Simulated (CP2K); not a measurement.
A self-consistent single point of a (110) slab of Na (cut from a parent of space group no. 229; 2 atoms in the cell) with CP2K.

Method: PBE, GPW, DZVP-MOLOPT-SR-GTH basis, GTH-PBE potentials (GTH_POTENTIALS) in CP2K.

The change in words: vacuum of 20 angstrom (first run: 14 Å); SURFACE_DIPOLE_CORRECTION: default → T. Reference geometry:
```xyz
2
Lattice="3.7077 0.0000 0.0000 -4.9436 3.4957 0.0000 0.0000 0.0000 17.0273" Properties=species:S:1:pos:R:3 pbc="T T T"
Na     1.2359     1.7478     7.0000
Na     0.0000     0.0000    10.0273
```

Reference input (self-consistent single point, DFT PBE, GPW, DZVP-MOLOPT-SR-GTH basis, GTH-PBE potentials (GTH_POTENTIALS)): CUTOFF = 950 Ry; REL_CUTOFF = 40 Ry; SMEAR/METHOD = FERMI_DIRAC; ELECTRONIC_TEMPERATURE = 1160.45 K; KPOINTS/SCHEME = MONKHORST-PACK 7 7 1; XC_FUNCTIONAL = PBE; Na/BASIS_SET = DZVP-MOLOPT-SR-GTH; Na/POTENTIAL = GTH-PBE-q9; METHOD = GPW; EPS_DEFAULT = 1e-11; NGRIDS = 5; SCF_GUESS = ATOMIC. This run's input differs from it in these lines:

```diff
@@ -11,2 +11,4 @@
     POTENTIAL_FILE_NAME GTH_POTENTIALS
+    SURFACE_DIPOLE_CORRECTION T
+    SURF_DIP_DIR Z
     &QS
@@ -64,3 +66,3 @@
       B -4.94361900 3.49566700 0.00000000
-      C 0.00000000 0.00000000 17.02728100
+      C 0.00000000 0.00000000 23.02728000
       PERIODIC XYZ
@@ -69,4 +71,4 @@
       SCALED
-      Na       1.00000000     0.50000000     0.41110500
-      Na       0.00000000     0.00000000     0.58889500
+      Na       0.00000000     0.50000000     0.43426800
+      Na       0.00000000     0.00000000     0.56573200
     &END COORD
```

The program printed (abridged):

```
 SCF WAVEFUNCTION OPTIMIZATION

  Step     Update method      Time    Convergence         Total energy    Change
     1 NoMix/Diag. 0.20E+00      -     0.64455498       -95.6334573722 -9.56E+01
     2 Broy./Diag. 0.20E+00      -     0.00624244       -95.2541183677  3.79E-01
     3 Broy./Diag. 0.20E+00      -     0.02158118       -95.5672645235 -3.13E-01
     4 Broy./Diag. 0.20E+00      -     0.00067311       -95.6416913821 -7.44E-02
     5 Broy./Diag. 0.20E+00      -     0.00217238       -95.6280746568  1.36E-02
     6 Broy./Diag. 0.20E+00      -     0.00044926       -95.6229086019  5.17E-03
   [... 50 lines left out ...]
    57 Broy./Diag. 0.20E+00      -     0.00000073       -95.6269772515  1.89E-08
    58 Broy./Diag. 0.20E+00      -     0.00000016       -95.6269772314  2.01E-08
    59 Broy./Diag. 0.20E+00      -     0.00000033       -95.6269771985  3.29E-08
    60 Broy./Diag. 0.20E+00      -     0.00000007       -95.6269771852  1.33E-08
  *** SCF run converged in    60 steps ***

  Total dipole moment perpendicular to
  the slab [electrons-Angstroem]:              -0.0000015688

  Overlap energy of the core charge distribution:               0.00000000000000
  Self energy of the core charge distribution:               -253.88531259649037
  Core Hamiltonian energy:                                     68.32335403447014
  Hartree energy:                                             104.22365147272806
  Exchange-correlation energy:                                -14.28731440292190
  Electronic entropic energy:                                  -0.00135569296999
  Fermi energy:                                                -0.06650382922748

  Total energy:                                               -95.62697718518328
   [... lines left out ...]

 STRESS| Analytical stress tensor [bar]
 STRESS|                        x                   y                   z
 STRESS|      x       -8.94644536027E+02  -1.31443336819E+03  -2.46679867221E-07
 STRESS|      y       -1.31443336819E+03  -2.10182610093E+03  -6.95832103808E-07
 STRESS|      z       -2.46679867221E-07  -6.95832103808E-07  -5.70143283086E+02
 STRESS| 1/3 Trace                                            -1.18887130668E+03
```

The run converged in 60 iterations. Against the reference run the free energy stays essentially unchanged (within 1 meV/atom) while the largest printed force goes from 0.269 to 0.398 eV/Å. That change is a numerical artefact, not a surface effect: the slab is symmetric and has no dipole, so more vacuum and a dipole correction should leave its forces almost as they were, like the energy. The printed forces of both runs are unreliable and shouldn't be used for relaxation.

The starting cell has typed, rounded lattice constants, without a prior relaxation at this level. The slab is cut from that crystal, and its faces are unrelaxed. Its lattice was rescaled by up to half a per cent. Values carry the incompleteness of an atom-centred basis.

Cost on one core of a shared machine: roughly 8 min.
